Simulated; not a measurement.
TeO2 (within 0.1 Å of P4₁2₁2, No. 92, 12 atoms in the cell; start mp-561224), treated with PBEsol (PAW).

Settings: plane-wave cutoff 500 eV, 8×8×6 k mesh (along the axes of the cell as run), gaussian smearing 0.02 eV, scalar-relativistic PAW data made under PBE.

Cell (relaxed at this level):

Space group P4₁2₁2 (No. 92); a = b = 4.837 Å, c = 7.469 Å, α = β = γ = 90.00°

```json
[
 {"atom": "Te", "site": "4a", "symmetry": "..2", "x": "0.0206", "y": "0.0206", "z": "0.0000"},
 {"atom": "O", "site": "8b", "symmetry": "1", "x": "0.1416", "y": "0.2504", "z": "0.1929"}
]
```

Task: Estimate the band gap that the calculation returns.

Result: 
band gap: 2.87 eV (on the SCF k mesh)

Spin–orbit coupling is not included.

A start named mp-… is a Materials Project structure, which need not be a measured phase.
